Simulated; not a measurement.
# BN: pressure series

The parent structure is BN (space group P6_3/mmc, No. 194; a = 2.500 Å, c = 6.412 Å; layered, stacked along the Cartesian z axis).

Cell and atoms are relaxed at each pressure.

Level of theory: PBEsol-D3(BJ) (PAW; 420 eV plane waves; scalar-relativistic without spin-orbit coupling).

```
variant           band gap  volume per atom  smallest direct gap
----------------  --------  ---------------  -------------------
base               4.08 eV          8.68 Å³              4.49 eV
pressure −1 GPa    4.16 eV          9.02 Å³              4.59 eV
pressure 0.7 GPa   4.05 eV          8.51 Å³              4.43 eV
pressure 1.5 GPa   4.01 eV          8.35 Å³              4.37 eV
pressure 3 GPa     3.98 eV          8.11 Å³              4.30 eV
pressure 7.5 GPa       ___              ___                  ___
pressure 10 GPa    3.86 eV          7.43 Å³              4.25 eV
```

Task: Some entries are withheld; estimate them.

Result: 
- pressure 7.5 GPa, band gap: 3.91 eV
- pressure 7.5 GPa, volume per atom: 7.62 Å³
- pressure 7.5 GPa, smallest direct gap: 4.24 eV

Load acts through the strain it causes; cell and atoms are relaxed under it. Stability against distortions was not tested. Competing high-pressure phases were not computed.
